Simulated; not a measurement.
Some atoms of an NVE trajectory of CdTe (zinc blende), cell Cd32Te32, with the crystal as the starting point [in the run: it stayed crystalline; mean temperature 1230 K (target 1260 K); density 5.12 g/cm³, volume +14 % from the start crystal's]; time step 4.0 fs, velocity Verlet. The numbers are results of PBE, large-core Te (plane waves, PAW), not measurements. On the run's last frame a denser k-mesh moved the forces by 0.030 eV/Å rms, the static pressure by -0.24 GPa and the free energy by -21 meV/atom, which is about how far such values are converged.

| atom | mass (u) | x y z (Å) | v (Å/fs) | F (eV/Å) |
|---|---|---|---|---|
| Cd17 | 112.414 | -0.36003 7.12471 0.21607 | -0.009324 0.002281 0.004331 | -0.3239 0.7454 -0.4185 |
| Te23 | 127.600 | 5.10037 8.51676 1.12919 | 0.000705 -0.000366 0.001437 | -0.8272 1.3405 0.6919 |
| Te24 | 127.600 | 5.39769 11.87374 4.84515 | -0.003076 0.001488 -0.001347 | -0.7075 0.3189 0.9545 |
| Cd26 | 112.414 | 0.38607 10.80094 10.83941 | 0.002765 -0.000680 -0.003550 | 0.2185 -0.4926 -0.5757 |
| Cd42 | 112.414 | 6.96503 3.77781 10.25677 | -0.000518 -0.001575 0.003457 | 0.8753 -0.3339 -1.4735 |
| Te46 | 127.600 | 8.53513 5.32976 8.14505 | 0.007129 0.002087 0.000058 | 0.4578 -0.5699 0.1307 |

**Question.** Give their positions one step later.

**Answer.** x' = x + vΔt + FΔt²/(2m), with 1 eV/(Å·u) = 0.0096485 Å/fs².
```json
[
 {"atom": "Cd17", "x' y' z' (Å)": "-0.39755 7.13434 0.23311"},
 {"atom": "Te23", "x' y' z' (Å)": "5.10269 8.51611 1.13536"},
 {"atom": "Te24", "x' y' z' (Å)": "5.38496 11.87989 4.84034"},
 {"atom": "Cd26", "x' y' z' (Å)": "0.39728 10.79788 10.82482"},
 {"atom": "Cd42", "x' y' z' (Å)": "6.96356 3.77128 10.26959"},
 {"atom": "Te46", "x' y' z' (Å)": "8.56392 5.33776 8.14536"}
]
```
